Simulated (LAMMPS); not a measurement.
System: a melt made from Cu (fcc) with 75 % of Cu sites Ni, 4000 atoms, at 1880 K and 0 GPa, brought to that temperature within a few picoseconds.

Computed with classical MD, pair style eam/alloy, file CuNi.eam.alloy (LAMMPS).

Give the mean frequency of the velocity spectrum, the coordination number of Ni by Ni, the coordination number of Ni by Cu, the first peak of g(r), Ni-Ni as this potential yields it.

mean frequency of the velocity spectrum: 4.8 THz; coordination number of Ni by Ni: 9.5 (counted to 3.46 Å); coordination number of Ni by Cu: 3.33 (counted to 3.50 Å); first peak of g(r), Ni-Ni: 2.42 Å, height 2.6.

Caution: a run this short can hold a crystal over, or a liquid under, the potential's melting point.
